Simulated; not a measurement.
A (0001) superlattice of 6 layers of ZnS and 6 of CdS (both in the wurtzite type), in-plane lattice that of ZnS strained by +1 %; the cell holds Zn6S12Cd6 (ZnS held in this type, which need not be the stable form). The layers are 18.8 Å (ZnS) and 21.8 Å (CdS) thick, and the averaged potential energy of an electron has a slope of +4.2 MV/cm × e in ZnS.

These are PBE (plane waves to 420 eV, PAW) values and carry that method's errors. Scalar-relativistic, without spin–orbit coupling. Its k-point mesh 9×9×1, Fermi–Dirac width 0.01 eV.

### Question
What slope does periodicity ask of CdS, and what drop builds up across ZnS?

### Answer
The potential must return over a period, so the slope in CdS is −(+4.2) × 18.8 / 21.8 = -3.6 MV/cm × e if the steps at the two interfaces cancel; the supercell shows -3.5. The drop across ZnS is 0.79 eV.
